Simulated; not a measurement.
```yaml
crystal:
  lattice:
    - [17.50000, 0.00000, 0.00000]
    - [0.00000, 20.00000, 0.00000]
    - [0.00000, 0.00000, 3.88317]
  atoms:
    - { symbol: Si, position: [0.39070, 0.46653, 0.00000] }
    - { symbol: Si, position: [0.39070, 0.53347, 0.50000] }
    - { symbol: Si, position: [0.50000, 0.33073, 0.50000] }
    - { symbol: Si, position: [0.50000, 0.39755, 0.00000] }
    - { symbol: Si, position: [0.50000, 0.60245, 0.50000] }
    - { symbol: Si, position: [0.50000, 0.66927, 0.00000] }
    - { symbol: Si, position: [0.60930, 0.46653, 0.00000] }
    - { symbol: Si, position: [0.60930, 0.53347, 0.50000] }
    - { symbol: H, position: [0.32088, 0.42269, 0.00000] }
    - { symbol: H, position: [0.32088, 0.57731, 0.50000] }
    - { symbol: H, position: [0.43079, 0.28649, 0.50000] }
    - { symbol: H, position: [0.56921, 0.28649, 0.50000] }
    - { symbol: H, position: [0.43079, 0.71351, 0.00000] }
    - { symbol: H, position: [0.56921, 0.71351, 0.00000] }
    - { symbol: H, position: [0.67912, 0.42269, 0.00000] }
    - { symbol: H, position: [0.67912, 0.57731, 0.50000] }
```

Level of theory: PBE (plane waves to 420 eV, PAW). Mesh 1×1×8. No spin polarisation. Isolated but for its images some 11 Å away. An idealised model, cut from the bulk lattice. It keeps the symmetry and period of its start, so it need not be a minimum against all distortions.

Question: Tabulate the two highest filled and two lowest empty levels along the axis, from the valence top.

Answer: 
| k (2π/c) | v2 (eV) | v1 (eV) | c1 (eV) | c2 (eV) |
|---|---|---|---|---|
| 0.000 | -0.62 | 0.00 | 2.02 | 2.53 |
| 0.042 | -0.73 | -0.11 | 2.15 | 2.65 |
| 0.083 | -0.86 | -0.38 | 2.51 | 2.95 |
| 0.125 | -0.91 | -0.71 | 3.03 | 3.24 |
| 0.167 | -1.01 | -0.98 | 3.32 | 3.44 |
| 0.208 | -1.21 | -1.07 | 3.18 | 3.27 |
| 0.250 | -1.34 | -1.18 | 3.04 | 3.11 |
| 0.292 | -1.44 | -1.31 | 2.94 | 2.97 |
| 0.333 | -1.54 | -1.44 | 2.88 | 2.88 |
| 0.375 | -1.60 | -1.56 | 2.85 | 2.86 |
| 0.417 | -1.66 | -1.65 | 2.87 | 2.88 |
| 0.458 | -1.73 | -1.69 | 2.93 | 2.94 |
| 0.500 | -1.73 | -1.73 | 3.03 | 3.03 |
